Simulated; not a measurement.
Au with two functionals, strain tensor (xx, yy, zz, yz, xz, xy) = (−1.44, −0.47, +0.59, +0.46, −0.51, +0.21) %

The parent structure is Au in the fcc (Cu type) structure (space group Fm-3m, No. 225; a = 4.158 Å; relaxed with 0.1 eV smearing). Axes: x, y, z lie along the cube axes.

(Cell as relaxed with PBE.)

Levels (PAW): PBE (420 eV, scalar-relativistic without spin-orbit coupling); r2SCAN (500 eV, without spin-orbit coupling).

Each level relaxes its own structure.

```json
[
 {"base": "volume per atom", "PBE": "17.97 Å³", "r2SCAN": "17.54 Å³"},
 {"base": "lattice parameter a", "PBE": "7.857 bohr", "r2SCAN": "7.794 bohr"},
 {"base": "band gap", "PBE": "zero", "r2SCAN": "zero"}
]
```

It is then changed as follows: the symmetric strain tensor [-0.0144 0.0021 -0.0051; 0.0021 -0.0047 0.0046; -0.0051 0.0046 0.0059], atoms relaxed at fixed cell.

```json
[
 {"quantity": "stress (xx, yy, zz, yz, xz, xy; compression positive)", "PBE": "(2.2, 2.0, 1.8, -0.2, 0.2, -0.1) GPa", "r2SCAN": "(2.3, 2.2, 2.0, -0.2, 0.2, -0.1) GPa"},
 {"quantity": "energy relative to the base (free energy F)", "PBE": "+1.9 meV/atom", "r2SCAN": "+1.9 meV/atom"},
 {"quantity": "shortest interatomic distance", "PBE": "5.492 bohr", "r2SCAN": "5.448 bohr"}
]
```

PBE's shortest interatomic distance lies 0.044 bohr above r2SCAN's (0.8 %); the two agree on the energy relative to the base. Neither level is exact; r2SCAN is the comparison here, not a measurement.

Whether these cells are dynamically stable was not tested.
